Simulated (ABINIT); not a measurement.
ABINIT run on MgSe (F-43m, 2 atoms in the cell): self-consistent single point.

Method: PBEsol, norm-conserving pseudopotentials (PseudoDojo nc-sr-04 PBEsol standard) (plane waves; ABINIT).

The change in words: lattice scaled by 0.98. Reference geometry:
```
MgSe
1.0
    0.00000     2.96893     2.96893
    2.96893     0.00000     2.96893
    2.96893     2.96893     0.00000
Mg Se
1 1
Direct
  0.00000   0.00000   0.00000
  0.25000   0.25000   0.25000
```

Reference input (self-consistent single point, DFT, PBEsol, plane waves, norm-conserving pseudopotentials (PseudoDojo nc-sr-04 PBEsol standard)): pseudos = [Mg.upf, Se.upf]; ecut = 43 Ha; occopt = 1; ngkpt = 7 7 7; nshiftk = 1; shiftk = 0 0 0; potentials = PseudoDojo nc-sr-04 PBEsol standard; nband = 16; kptopt = 1; nstep = 100; tolvrs = 1e-10; diemac = 6. This run's input differs from it in these lines:

```diff
@@ -5,5 +5,5 @@
 rprim
-        -0.0000000000    2.9689300000    2.9689300000
-         2.9689300000   -0.0000000000    2.9689300000
-         2.9689300000    2.9689300000   -0.0000000000
+        -0.0000000000    2.9095510000    2.9095510000
+         2.9095510000    0.0000000000    2.9095510000
+         2.9095510000    2.9095510000   -0.0000000000
 natom 2
@@ -14,3 +14,3 @@
          0.0000000000    0.0000000000    0.0000000000
-         1.4844650000    1.4844650000    1.4844650000
+         1.4547755000    1.4547755000    1.4547755000
       Angstrom
```

Log, with long lists cut:

```
--- !BeginCycle
solver: {iscf: 7, nstep: 100, nline: 4, wfoptalg: 0, }
tolerances: {tolvrs: 1.00E-10, }
...

     iter   Etot(hartree)      deltaE(h)  residm     vres2
 ETOT  1  -179.68297144854    -1.797E+02 2.354E+00 3.138E+01
 ETOT  2  -180.49685953331    -8.139E-01 1.496E-02 5.477E+01
 ETOT  3  -180.50150855928    -4.649E-03 4.707E-03 1.269E+01
 ETOT  4  -180.50295529230    -1.447E-03 3.615E-03 7.295E-02
 ETOT  5  -180.50296164705    -6.355E-06 2.287E-03 6.779E-03
   [... 2 lines left out ...]
 ETOT  8  -180.50296227266    -2.725E-09 6.774E-04 1.026E-06
 ETOT  9  -180.50296227277    -1.084E-10 2.672E-04 4.907E-08
 ETOT 10  -180.50296227278    -8.271E-12 4.157E-04 2.635E-10
 ETOT 11  -180.50296227278     4.462E-12 1.588E-04 2.745E-12
 At SCF step   11       vres2   =  2.75E-12 < tolvrs=  1.00E-10 =>converged.

 Cartesian components of stress tensor (hartree/bohr^3)
  sigma(1 1)= -1.10619497E-04  sigma(3 2)=  0.00000000E+00
  sigma(2 2)= -1.10619497E-04  sigma(3 1)=  0.00000000E+00
  sigma(3 3)= -1.10619497E-04  sigma(2 1)=  0.00000000E+00

 ----iterations are completed or convergence reached----

 reduced coordinates (array xred) for    2 atoms
       0.000000000000      0.000000000000      0.000000000000
       0.250000000000      0.250000000000      0.250000000000
 cartesian forces (eV/Angstrom) at end:
    1     -0.00000000000000    -0.00000000000000     0.00000000000000
    2      0.00000000000000     0.00000000000000    -0.00000000000000
 frms,max,avg= 1.9279128E-26 3.0204589E-26   0.000E+00  0.000E+00  0.000E+00 e/A
   [... lines left out ...]
 Fermi (or HOMO) energy (hartree) =   0.06663   Average Vxc (hartree)=  -0.33409
   [... lines left out ...]
total_energy        : -1.80502962272777E+02
total_energy_eV     : -4.91173539427163E+03
band_energy         : -3.06553138932038E+01
...

-Cartesian components of stress tensor (GPa)         [Pressure=  3.2545E+00 GPa]
- sigma(1 1)= -3.25453741E+00  sigma(3 2)=  0.00000000E+00
- sigma(2 2)= -3.25453741E+00  sigma(3 1)=  0.00000000E+00
- sigma(3 3)= -3.25453741E+00  sigma(2 1)=  0.00000000E+00

 Calculation completed.
```

The run converged in 11 iterations. Against the reference run the free energy goes up by 14.9 meV/atom, the pressure goes from -0.01 to 3.25 GPa and the gap on the mesh goes from 2.512 to 2.773 eV.

The starting cell comes from a database of computed structures (which also holds hypothetical and non-ambient phases and stackings), without a prior relaxation at this level. For this run, on top of that: lattice scaled by 0.98. With a pressure of about 3 GPa the cell is away from its equilibrium volume at this level.

Cost on one core of a shared machine: roughly 80 s.
